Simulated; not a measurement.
A periodic cell of Ru (hcp) whose third vector is tilted, so that it holds one planar fault; atoms relaxed along the normal.

```xyz
12
Lattice="2.7218 0.0000 0.0000 0.0000 4.2941 0.0000 0.9073 0.0000 14.1426" Properties=species:S:1:pos:R:3 pbc="T T T"
Ru     1.3609     0.0000     2.0805
Ru     1.3609     2.1471     0.5116
Ru     0.0000     0.0000    13.6311
Ru     0.0000     2.1471     2.7888
Ru     1.3609     0.0000     6.6969
Ru     1.3609     2.1471     5.1378
Ru     0.0000     0.0000     4.3555
Ru     0.0000     2.1471     7.4457
Ru     1.3609     0.0000    11.3538
Ru     1.3609     2.1471     9.7872
Ru     0.0000     0.0000     9.0049
Ru     0.0000     2.1471    12.0622
```

k-points: Γ-centred 15×9×3 mesh; occupations: Fermi-Dirac, 0.10 eV; spin polarisation not allowed. No spin-orbit coupling.

Q: By how much is the crystal slipped, and what fault energy does PBE give against the unslipped cell?

A: On the prismatic {10-10} plane the upper crystal moved by 4/12 of 1/3<11-20>, a shift of (0.91, 0.00) Å; the fault energy is 2520 mJ/m² at the held height of the stack.
